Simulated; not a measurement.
Take Ta in the bcc (W type) structure (space group Im-3m, No. 229; a = 3.282 Å) as the base.

Now apply this change: Y takes the place of Ta on all its sites, then cell and atoms are relaxed.

Levels (PAW, earlier PAW set): PBEsol (420 eV, no SOC); r2SCAN (500 eV, scalar-relativistic without spin-orbit coupling).

The geometry is relaxed with PBEsol.

```
Property           Value
---------------  -------
PBEsol pressure  0.0 GPa
```

With r2SCAN at the same geometry, the pressure goes from zero to 3.0 GPa.

Single points use the geometry relaxed with PBEsol. Their cutoffs differ, which shifts pressures a little. Whether these cells are dynamically stable was not tested. Bcc Y is the high-temperature phase of yttrium, which is hcp at room temperature; the cell here is a static one without thermal expansion. All final runs are without spin polarisation. Yttrium is a paramagnetic metal without magnetic order.
